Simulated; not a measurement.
Consider GaAs in the zinc blende structure (space group F-43m, No. 216; a = 5.6590 Å). Axes: x, y, z lie along the cube axes.

The values are results of an electronic-structure code, PBEsol, PAW, cutoff 420 eV, scalar-relativistic without spin-orbit coupling, not measurements.

For the base:

The valence-band top at Γ is 0.00, 0.00, 0.00 eV and the electron mass is 0.025 mₑ (at Γ).

The change: biaxial strain −0.42 %, plane normal [111], relaxed out of plane (Cartesian); in-plane vectors clamped, the third vector and the atoms free.

What happens to the valence-band top at Γ, electron mass and in-plane stress?

The valence-band top at Γ (three highest levels, from the VBM) goes from 0.00, 0.00, 0.00 eV to 0.00, 0.00, -0.05 eV; the electron mass changes from 0.025 mₑ (at Γ) to 0.028 mₑ (at Γ); the mean in-plane stress (compression positive) is +0.7 GPa.

The levels and masses belong to the bands next to the band gap. Effective masses come from finite differences of ±0.01 Å⁻¹. No phonon test of stability was made.
